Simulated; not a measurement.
Band offsets of AlAs less GaAs at a (0001) junction, both in the wurtzite type (GaAs and AlAs held in this type, which need not be the stable form) on the lattice of GaAs, plain interfaces, from a 6/6 superlattice relaxed at PBE. Every level ran on that geometry; hybrids on coarser meshes.

Levels used, each named beside its values: PBE (plane waves to 420 eV, PAW); HSE06 (plane waves to 420 eV, PAW); HSE06 with spin-orbit coupling (plane waves to 420 eV, PAW). Geometries and values that name no level are of the first. Values not marked SOC have no spin–orbit coupling; PBE gaps are too small against experiment. Its k-point mesh 9×9×1, Fermi–Dirac width 0.01 eV. HSE06 ran on meshes of its own (6×6×3, 6×6×1); its edges and gaps are taken over the mesh and over extra points off it, mostly where PBE has its edges.

```csv
level,valence offset (eV),conduction offset (eV),alignment
PBE,-0.43,–,–
"HSE06 edges, PBE line-up",(withheld),(withheld),(withheld)
HSE06,(withheld),(withheld),–
HSE06+SOC,(withheld),(withheld),(withheld)
```

### Question
Some entries are withheld; supply them.

### Answer

- HSE06 edges, PBE line-up, valence offset (eV): -0.47
- HSE06 edges, PBE line-up, conduction offset (eV): +0.91
- HSE06 edges, PBE line-up, alignment: type I
- HSE06, valence offset (eV): -0.47
- HSE06, conduction offset (eV): +0.91
- HSE06+SOC, valence offset (eV): -0.49
- HSE06+SOC, conduction offset (eV): +0.91
- HSE06+SOC, alignment: type I

Against the last row, PBE's valence offset differs by +0.06 eV (PBE less that row).
